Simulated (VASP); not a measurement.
Hf: transverse stress against strain

Hf (hcp, P6_3/mmc, 22.241 Å³/atom and stress up to 0.25 GPa in the relaxed cell, c along z) under an equal strain ε along x and y, with z held. r2SCAN in VASP (plane waves, PAW), 480 eV, 18×18×10 Γ-centred mesh, Methfessel-Paxton smearing 0.10 eV; ions are relaxed, or left where forces stay under 0.02 eV/Å, within the symmetry of each cell. Stress is positive for a compressed cell.

Here s stands for strain and y for stress zz.

```
strain (%)  stress zz (GPa)
----------  ---------------
-1.50                  1.91
-1.00                  1.16
-0.50                  0.44
0.00                  -0.25
0.50                  -0.92
1.00                  -1.56
1.50                  -2.18
3.00                      ?
```

Task: Using a straight line, estimate the missing y at s = 3.00 from the other rows, showing the fit.

Result: Means: s 0, y -0.200. About the means, the sum of products is -9.5350 and the sum of squares of s is 7.0000; the slope is their ratio. Least squares gives y = -0.200 - 1.3621·s. Residuals (row less fit): 0.067, -0.002, -0.041, -0.050, -0.039, 0.002, 0.063; standard error 0.053 (degrees of freedom: 5). The slope gives the elastic constant 2C13 = about 140 GPa. At the withheld row, y = -0.200 - 1.3621 × 3.0 = -4.286 GPa. The calculation gives -3.90 GPa, 0.386 GPa above the prediction (6.6 % of the range of y in the table). The row lies outside the fitted rows, so this is an extrapolation. From the scatter of the fitted rows alone, a prediction at this place has a standard error of 0.083 GPa, so the miss is 4.7 times that.

A polynomial of degree 2 through the 12 other runs of the series gives -3.89 there, so most of the miss is curvature that the fit leaves out. In a metal these values are sensitive to mesh and smearing; energies are taken to zero smearing, stresses follow the free energy. Rows are the converged runs of the series near zero and its far end, less any whose ions stayed unrelaxed beside relaxed ones; series whose fitted rows scatter by over a few per cent of the range, as at a crossing or softening among them, aren't shown in this form. Most that stay on the fit to the last digits aren't either.
